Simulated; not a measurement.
A geometry from early in the relaxation of a constructed model of the (0001) surface of hcp Co, ferromagnetic, a layer of Cr in place of the second plane (bottom of the slab: a bare face, its two planes held).

```xyz
6
Lattice="2.4929 0.0000 0.0000 -1.2465 2.1589 0.0000 0.0000 0.0000 26.5000" Properties=species:S:1:pos:R:3 pbc="T T T"
Co     1.2465     0.7196     8.1312
Co     0.0000     1.4393    10.1475
Co     1.2465     0.7196    12.1697
Co     0.0000     1.4393    14.1799
Cr     1.2465     0.7196    16.2382
Co     0.0000     1.4393    18.2488
```

Model: 6-atom slab, 10.2 Å thick at the start with caps and adatoms (thin: gaps and levels are the slab's own), 17x17x1 mesh, Fermi-Dirac 0.1 eV, dipole correction, one frame; held to the start's symmetry, so lower structures may exist; spin-polarised, no spin-orbit, no U. All moments were set parallel at the start, but Cr and the top Co end the relaxation with almost none (about -0.1 μB each); other magnetic states may lie lower and give other forces.

Q: Which of the free atoms feel forces over three tenths of the largest in PBE run with an electronic-structure code, and what are they? Held atoms (counted from 1): 1, 2.

A: 

```
atom  Fx (eV/Å)    Fy     Fz
----  ---------  ----  -----
Co6        0.00  0.00  -0.77
Cr5        0.00  0.00   0.51
Co4        0.00  0.00   0.25
```
